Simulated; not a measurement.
The starting structures come from a database of crystals and need not be the phases stable at ambient conditions.

 Where the default PAW files enter, the runs use the earlier of the program's two default sets.

Crystal: Ba(CuS)$_{2}$ (I4/mmm, not sure to be the ambient phase, 5 atoms a cell, 19.3 Å³ an atom); both levels run on this one cell.

Complex bands along the normal of (001) by the program (plane waves, PAW, no spin-orbit coupling). r2SCAN gives a gap of 0.74 eV and a slowest mid-gap decay of 0.139 1/Å.

Problem. What does PBE give on the same cell, and what does that do to the current through 2 nm?

Solution. Gap 0.52 eV, κ = 0.112 1/Å. The mid-gap transmission through 2 nm changes by exp(2 × 20 × (0.139 − 0.112)) = a factor of 2.9 against r2SCAN.

The program is an electronic-structure code.
